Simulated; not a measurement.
For fluorite LaH2, LDA (PAW) gives:

lattice constant a: 5.557 Å
bulk modulus B0: 69.8 GPa

What does PBEsol (PAW) give for the same quantities?


- lattice constant a: 5.595 Å (rises by 0.7 %)
- bulk modulus: 66.7 GPa (shrinks by 4.4 %)

Changes are worked out from the printed values.

Unless a cell is named, each level is at its own relaxed cell (LDA 14.30, PBEsol 14.60 Å³/atom).

Caveats: the bulk modulus is −V dP/dV from two relaxed cells at ±2 % in volume (LDA, PBEsol); the relaxation could not lower the start's symmetry, so the cell can be a saddle point above a distorted one (LDA, PBEsol). The program's density-functional and Hartree–Fock values are scalar-relativistic unless marked +SOC, with PAW data made under PBE.
